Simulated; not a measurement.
**SnO under a change: biaxial strain −1.52 %, plane normal [001], relaxed out of plane**

Start from SnO (space group P4/nmm, No. 129; a = 3.767 Å, c = 4.557 Å; layered, stacked along the Cartesian z axis; relaxed with 0.1 eV smearing). Axes: x, y, z lie along a, b, c of the conventional cell.

One thing is altered: compressive biaxial strain of 1.52 % in the plane normal to [001], as in epitaxy on a mismatched substrate; the out-of-plane cell vector and the atoms relax.

All numbers come from DFT with PBEsol-D3(BJ), PAW potentials and a 420 eV plane-wave cutoff, scalar-relativistic without spin-orbit coupling, earlier PAW set. Settings: 15×15×13 k-points, 0.1 eV Fermi–Dirac smearing.

```csv
quantity,base,changed,shift
volume per atom,16.17 Å³,15.82 Å³,-0.35 Å³
space group,P4/nmm (No. 129),P4/nmm (No. 129),–
shortest interatomic distance,2.210 Å,2.197 Å,-0.013 Å
"pressure (mean of the normal stresses, compression positive)",0.0 GPa,2.0 GPa,+2.0 GPa
band gap,zero,zero,–
out-of-plane strain,–,+0.88 %,–
mean in-plane stress (compression positive),–,+2.9 GPa,–
```

Cost of the whole job for the changed cell (relaxation, final SCF and bands): about 4 core-minutes (a rough figure).

No phonon test of stability was made. All final runs are without spin polarisation. The zero or small gap of SnO can change with the level of theory.
